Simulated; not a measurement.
Start from Au in the fcc (Cu type) structure (space group Fm-3m, No. 225; a = 4.158 Å; relaxed with 0.1 eV smearing). Axes: x, y, z lie along the cube axes.

All numbers come from Kohn–Sham DFT with the PBE functional, run with PAW and 420 eV plane waves, spin-orbit coupling left out.

Strains are applied to the cell and any free atomic positions relax; under biaxial strain the out-of-plane vector relaxes too.

One change was made to it. Results:

The volume per atom grows by 0.04 Å³ (17.97 Å³ → 18.01 Å³); the energy rises by 0.5 meV/atom; the pressure (mean of the normal stresses, compression positive) goes from zero to -0.3 GPa.

Problem. What was done to the base?
A. biaxial strain +1.00 %, plane normal [001], relaxed out of plane
B. biaxial strain +2.00 %, plane normal [001], relaxed out of plane
C. biaxial strain −3.00 %, plane normal [001], relaxed out of plane

Solution. A, biaxial strain +1.00 %, plane normal [001], relaxed out of plane. For comparison, the energy relative to the base in the other runs: biaxial strain −3.00 %, plane normal [001], relaxed out of plane gives +7.9 meV/atom; biaxial strain +2.00 %, plane normal [001], relaxed out of plane gives +1.7 meV/atom.

No phonon test of stability was made.
